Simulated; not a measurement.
spinel ZnGa2O4: the defect Ca on the Zn site

These are PBE, PAW (plane waves to 420 eV) values and carry that method's errors. A 1×1×1 supercell of 56 sites was used; the energies come from a 2×2×2 Γ-centred sampling of its zone. Site at the start: the Zn site. Finite-size correction: monopole term and site-potential alignment. Dielectric constants: PBE linear response of the host. These values are not converged in cell size to better than tenths of an eV.  Spin–orbit coupling is left out. Each state is the lowest found from its start.

```csv
charge,moment (μB),point group,largest move off a lattice site (Å),image correction with alignment (eV)
+1*,quenched,–,0.16,–
0,not spin-polarised,Td,0.15,0.00
−1*,quenched,Td,0.14,–
```

* At this level the carrier isn't localised at the defect: at charge +1 holes occupy the valence band; at charge −1 electrons occupy the conduction band. Such a state is shallow or no state of the defect, and this cell gives it no level.

Point groups are those of the whole cell at tolerances of 0.03 and 0.1 Å ("near" where only the looser one holds); none is given for unsettled states.

Starting moments that weren't kept: charge +1 began with 1 μB and ended with 0.0; charge −1 began with 1 μB and ended with 0.0.

Flagged in the runs: a doubtful potential alignment, a host whose relaxation on this sampling wasn't shown to rest.

All states together cost roughly 70 core-minutes.
